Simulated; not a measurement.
Functionals compared on H on monolayer hBN, one in a 3x3 cell, started at the site 'top B', in the program (plane waves, PAW). The structure was relaxed with PBE; the other rows are single points on it, each with its references at the same level. Cutoff 420 eV (500 eV for r2SCAN). The points keep PBE's geometry, so the relaxation of a polaron and the settling of charge on one site are left out. All four functionals used the mesh 3x3x1.

Set-up: 19 atoms; mesh 3x3x1; 0.01 eV smearing; dipole correction on; 1 atoms held, the rest relaxed; no symmetry held; spin-polarised, ending with about 1.0 μB a cell; orders that need a larger cell were not tried, no spin-orbit, no U, no dispersion correction. These notes are the PBE run's. r2SCAN: The program's check for a lower electronic state was not made. HSE06: The program's check for a lower electronic state was not made. Adsorption energies are against ½ H2(g). A negative adsorption energy means that the adsorbate is more stable on the surface than in its reference.

```
functional  adsorption energy (eV)  gap of the slab on its k-mesh (eV)  highest filled level below the top vacuum level (eV)  magnetic moment of the cell (μB)
----------  ----------------------  ----------------------------------  ----------------------------------------------------  --------------------------------
PBE                           2.28                                0.75                                                  5.46                              1.00
RPBE                          2.38                                0.74                                                  5.38                              1.00
r2SCAN                        2.37                                1.31                                                  5.80                              1.00
HSE06                            ?                                   ?                                                     ?                              1.00
```

### Question
Fill in the missing entries.

### Answer

- HSE06, adsorption energy (eV): 2.51
- HSE06, gap of the slab on its k-mesh (eV): 2.04
- HSE06, highest filled level below the top vacuum level (eV): 6.32

The program is an electronic-structure code.
